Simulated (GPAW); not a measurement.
GPAW 25.7.0, DFT, PBE, plane waves, PAW datasets of gpaw-data 1.0.1: TiGe2 (from the phase in space group 70, mp-567889) (Ti2Ge4), 6 atoms. Basis and mesh were picked for this test and aren't claimed converged.

```json
{
 "cell": "6.14, 5.05, 4.99 Å; 75.5, 52.7, 51.8°",
 "task": "scf",
 "mode.name": "pw",
 "mode.ecut": "500 eV",
 "xc": "PBE",
 "k mesh": "6×6×6",
 "kpts.gamma": "true",
 "occupations.name": "fermi-dirac",
 "occupations.width": "0.02 eV",
 "convergence.density (electrons an electron)": "1e-05",
 "maxiter": "150",
 "parallel.kpt": "2",
 "parallel.band": "1",
 "parallel.domain": "1",
 "parallel.sl_auto": "false",
 "parallel.augment_grids": "true",
 "eigensolver.name": "dav (default)",
 "eigensolver.niter": "2 (default)",
 "mixer.method": "separate (default)",
 "convergence.eigenstates (eV² an electron)": "4e-08 (default)",
 "convergence.energy (eV an electron)": "0.0005 (default)",
 "k-points after symmetry": "46",
 "bands": "28",
 "electrons": "40",
 "plane_waves": "2434",
 "coarse_grid": "32*32*32",
 "symmetry_operations": "4"
}
```

Settings of this run: mixer.backend = fft, mixer.beta = 0.05, mixer.nmaxold = 5, mixer.weight = 50; 2 ranks.

| iteration | energy (eV) | log10 change of eigenstates | log10 change of density |
|---|---|---|---|
| 2 | -34.276751 | -1.28 | -1.22 |
| 3 | -33.957459 | -1.75 | -1.23 |
| 4 | -33.941070 | -2.43 | -1.58 |
| 5 | -33.989465 | -1.65 | -1.78 |
| 6 | -33.958276 | -2.83 | -2.08 |
| 7 | -33.959194 | -4.21 | -2.17 |
| 8 | -33.944740 | -2.05 | -2.16 |
| 9 | -33.954062 | -2.49 | -2.49 |
| 10 | -33.947619 | -3.87 | -2.12 |
| 11 | -33.939507 | -2.94 | -2.21 |
| 12 | -33.943631 | -2.90 | -2.74 |
| 13 | -33.939090 | -3.16 | -2.67 |
| 14 | -33.939172 | -4.51 | -2.94 |
| 15 | -33.939374 | -4.59 | -3.01 |
| 16 | -33.939141 | -4.86 | -3.08 |
| 17 | -33.939151 | -4.29 | -3.10 |
| 18 | -33.939139 | -5.64 | -3.29 |
| 19 | -33.939161 | -5.17 | -3.36 |
| 20 | -33.939130 | -5.84 | -3.44 |
| 21 | -33.939143 | -5.75 | -3.47 |
| 22 | -33.939122 | -5.64 | -3.67 |
| 23 | -33.939128 | -6.19 | -3.81 |
| 24 | -33.939123 | -6.83 | -3.84 |
| 25 | -33.939122 | -6.88 | -3.87 |
| 26 | -33.939124 | -8.08 | -3.90 |
| 27 | -33.939121 | -6.89 | -3.90 |
| 28 | -33.939121 | -7.85 | -3.92 |
| 29 | -33.939119 | -6.68 | -3.93 |
| 30 | -33.939119 | -6.84 | -4.20 |
| 31 | -33.939119 | -7.42 | -4.26 |
| 32 | -33.939120 | -6.88 | -4.28 |
| 33 | -33.939119 | -7.46 | -4.65 |
| 34 | -33.939119 | -8.23 | -5.02 |

It converged after 34 SCF iterations.

Task: Which change of one setting makes this cycle converge in far fewer steps?

Result: Several could match; the one computed here: mixer.beta = 0.2 (16 SCF iterations), all else kept. The other changes of this size gave: mixer.backend = pulay (default) (26). With more settings changed, the fewest of all runs of this system: mixer.backend = pulay (default), mixer.beta = 0.6, mixer.nmaxold = 8, mixer.weight = 1 (12). The change moves the result by: energy under 0.001 meV/atom, forces (largest component) 0.84 meV/Å. Counts are of single runs.
